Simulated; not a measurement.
**Cs2AgBiBr6, response to strain**

Start from Cs2AgBiBr6 (space group Fm-3m, No. 225).

```yaml
crystal:
  lattice:
    - [0.00000, 5.49816, 5.49816]
    - [5.49816, 0.00000, 5.49816]
    - [5.49816, 5.49816, 0.00000]
  atoms:
    - { symbol: Bi, position: [0.00000, 0.00000, 0.00000] }
    - { symbol: Ag, position: [0.50000, 0.50000, 0.50000] }
    - { symbol: Cs, position: [0.25000, 0.25000, 0.25000] }
    - { symbol: Cs, position: [0.75000, 0.75000, 0.75000] }
    - { symbol: Br, position: [0.25545, 0.74455, 0.25545] }
    - { symbol: Br, position: [0.25545, 0.74455, 0.74455] }
    - { symbol: Br, position: [0.74455, 0.25545, 0.74455] }
    - { symbol: Br, position: [0.74455, 0.25545, 0.25545] }
    - { symbol: Br, position: [0.25545, 0.25545, 0.74455] }
    - { symbol: Br, position: [0.74455, 0.74455, 0.25545] }
```

Cartesian axes are those of the cell as printed.

Strains are applied to the cell and any free atomic positions relax; under biaxial strain the out-of-plane vector relaxes too.

Level of theory: Kohn–Sham DFT with the LDA functional, run with PAW and 420 eV plane waves, no spin-orbit coupling.

Notes on the quantities. energy relative to the base: free energy F; pressure: mean of the normal stresses, compression positive.

```json
[
 {"case": "base", "energy relative to the base": "0 meV/atom", "pressure": "-0.01 GPa"},
 {"case": "biaxial strain −3.00 %, plane normal [001], relaxed out of plane", "energy relative to the base": "+14 meV/atom", "pressure": "1.68 GPa"},
 {"case": "biaxial strain −2.25 %, plane normal [001], relaxed out of plane", "energy relative to the base": "+7.7 meV/atom", "pressure": "1.18 GPa"},
 {"case": "biaxial strain −1.50 %, plane normal [001], relaxed out of plane", "energy relative to the base": "…", "pressure": "…"},
 {"case": "biaxial strain −0.75 %, plane normal [001], relaxed out of plane", "energy relative to the base": "+0.8 meV/atom", "pressure": "0.34 GPa"}
]
```

### Question
What belongs in the blanks?

### Answer

- biaxial strain −1.50 %, plane normal [001], relaxed out of plane, energy relative to the base: +3.3 meV/atom
- biaxial strain −1.50 %, plane normal [001], relaxed out of plane, pressure: 0.74 GPa

The strained cells keep the untilted structure (I4/mmm). Real Cs2AgBiBr6 turns tetragonal on cooling as its octahedra tilt, and such tilts, left out here, could lower the energies and change the stresses. No phonon test of stability was made.
